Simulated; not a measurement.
## (Ge)2/(GaAs)6 zinc blende (110) superlattice on GaAs (the substrate's cell is 0.1 % off cubic on its mesh, so the two in-plane strains differ)

A (110) superlattice of 2 layers of Ge and 6 of GaAs (Ge in the diamond structure, GaAs in zinc blende), in-plane lattice that of GaAs; the cell holds Ge4Ga6As6; the substrate's cell, relaxed on its own mesh, departs from cubic by 0.1 %.

Method: PBE (plane waves to 420 eV, PAW). Scalar-relativistic, without spin–orbit coupling; PBE gaps are too small against experiment. Its k-point mesh 8×6×2, Fermi–Dirac width 0.01 eV.

```
Property                                                                                         Value
---------------------------------------------------------------------  -------------------------------
period                                                                                         16.30 Å
in-plane lattice vector                                                                        4.064 Å
strain of bulk Ge held on this lattice, in plane and along the normal  -0.24 and -0.34 %, then +0.22 %
PBE gap of the superlattice over the mesh and listed points off it                       under 0.05 eV
```

```
CELL_PARAMETERS angstrom
      4.06417     0.00000     0.00000
      0.00000     5.74176     0.00000
      0.00000     0.00000    16.30080
ATOMIC_POSITIONS crystal
  Ge 0.00000 0.98656 0.00174
  Ge 0.50000 0.23706 0.99872
  Ge 0.50000 0.48656 0.12354
  Ge 0.00000 0.73706 0.12656
  Ga 0.00000 0.99737 0.24836
  As 0.50000 0.25069 0.25177
  Ga 0.50000 0.50818 0.37546
  As 0.00000 0.75772 0.37581
  Ga 0.00000 0.00624 0.50070
  As 0.50000 0.25619 0.49981
  Ga 0.50000 0.50624 0.62458
  As 0.00000 0.75619 0.62547
  Ga 0.00000 0.00818 0.74982
  As 0.50000 0.25772 0.74947
  Ga 0.50000 0.49737 0.87691
  As 0.00000 0.75069 0.87351
```
